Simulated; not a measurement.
# Effective masses and thermopower of ZnSe under load (space group P6_3mc)

Data:

```
CELL_PARAMETERS angstrom
      4.04016     0.00000     0.00000
     -2.02008     3.49888     0.00000
      0.00000     0.00000     6.47059
ATOMIC_POSITIONS crystal
  Zn 0.33333 0.66667 0.99823
  Zn 0.66667 0.33333 0.49823
  Se 0.33333 0.66667 0.37677
  Se 0.66667 0.33333 0.87677
```

These are PBEsol with spin-orbit coupling, rigid bands (plane waves, PAW) values and carry that method's errors. Condition of this run: biaxial stress xx = yy = -2 GPa (compression positive) (the target of the relaxation). Geometry: cell and atoms relaxed with PBEsol, then loaded as said.

- band gap: 1.10 eV
- electron conductivity mass (300 K, dilute): 0.102 (x), 0.102 (y), 0.094 (z) mₑ
- hole conductivity mass (300 K, dilute): 1.04 (x), 1.04 (y), 0.59 (z) mₑ
- effective density of states N_c (300 K): 7.4e17 cm⁻³
- effective density of states N_v (300 K): 1.9e19 cm⁻³
- density-of-states mass, electrons: 0.096 mₑ
- density-of-states mass, holes: 0.82 mₑ
- Seebeck coefficient, n-type 1e19 cm⁻³, 300 K: -64 μV/K
- Seebeck coefficient, p-type 1e19 cm⁻³, 300 K: 304 μV/K
- best p-type power factor at 300 K for τ = 10 fs (best axis; densities from 1e16 to 1e21 cm⁻³ tried, whether or not they can be reached): 5.7 μW/(cm·K²) at 1e20 cm⁻³

Rigid bands; masses and Seebeck coefficients take one relaxation time τ for all states and one kind of carrier; polarons and phonon drag are left out.
